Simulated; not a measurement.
A (111) superlattice of 4 double layers of MgS and 5 of CdS (both in the zinc blende type), in-plane lattice that of CdS; the cell holds Mg4S9Cd5 (MgS and CdS held in this type, which need not be the stable form). The layers are 12.8 Å (MgS) and 17.1 Å (CdS) thick, and the averaged potential energy of an electron has a slope of +0.9 MV/cm × e in MgS.

Level of theory: PBE (plane waves to 420 eV, PAW). No spin–orbit coupling. Its k-point mesh 9×9×1, Fermi–Dirac width 0.01 eV.

What slope does periodicity ask of CdS if the potential steps at the two interfaces cancel, and what drop builds up across MgS?

The potential must return over a period, so the slope in CdS is −(+0.9) × 12.8 / 17.1 = -0.6 MV/cm × e (worked with the slope before rounding) if the steps at the two interfaces cancel; the supercell shows -1.0. The drop across MgS is 0.11 eV.
